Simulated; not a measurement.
## Response to strain in BAs

Start from BAs in the zinc blende structure (space group F-43m, No. 216; a = 4.732 Å). Axes: x, y, z lie along the cube axes.

Strains are applied to the cell and any free atomic positions relax; under biaxial strain the out-of-plane vector relaxes too.

Calculations: LDA/PAW, scalar-relativistic without spin-orbit coupling.

```csv
case,band gap,volume per atom,electron mass
base,1.11 eV,13.25 Å³,"1.3 mₑ along k, 0.22 mₑ across (off the special points)"
"biaxial strain −3.00 %, plane normal [001], relaxed out of plane",0.70 eV,12.66 Å³,"1.1 mₑ along k, 0.21 mₑ across (off the special points)"
"biaxial strain −2.50 %, plane normal [001], relaxed out of plane",0.77 eV,12.76 Å³,"1.1 mₑ along k, 0.21 mₑ across (off the special points)"
"biaxial strain −1.00 %, plane normal [001], relaxed out of plane",0.98 eV,13.05 Å³,"1.1 mₑ along k, 0.21 mₑ across (off the special points)"
"biaxial strain −0.50 %, plane normal [001], relaxed out of plane",1.04 eV,13.15 Å³,"1.1 mₑ along k, 0.21 mₑ across (off the special points)"
"biaxial strain +0.50 %, plane normal [001], relaxed out of plane",1.00 eV,13.34 Å³,"1.2 mₑ along k, 0.21 mₑ across (off the special points)"
"biaxial strain +1.50 %, plane normal [001], relaxed out of plane",0.79 eV,13.54 Å³,"1.1 mₑ along k, 0.21 mₑ across (off the special points)"
"biaxial strain +2.00 %, plane normal [001], relaxed out of plane",0.68 eV,13.64 Å³,"1.1 mₑ along k, 0.21 mₑ across (off the special points)"
"biaxial strain +2.50 %, plane normal [001], relaxed out of plane",0.58 eV,13.73 Å³,"1.1 mₑ along k, 0.22 mₑ across (off the special points)"
"biaxial strain +3.00 %, plane normal [001], relaxed out of plane",(withheld),(withheld),"0.97 mₑ along k, 0.21 mₑ across (off the special points)"
```

Question: What belongs in the blanks?

Answer: 
- biaxial strain +3.00 %, plane normal [001], relaxed out of plane, band gap: 0.48 eV
- biaxial strain +3.00 %, plane normal [001], relaxed out of plane, volume per atom: 13.83 Å³

Effective masses come from finite differences of ±0.01 Å⁻¹ around the lowest sampled k-point, which need not be the exact band minimum, so small changes in the mass along k may come from the sampling rather than the strain. Along k means along the line from Γ to the band edge. Stability against distortions was not tested. k-point labels follow each cell's own Brillouin zone.
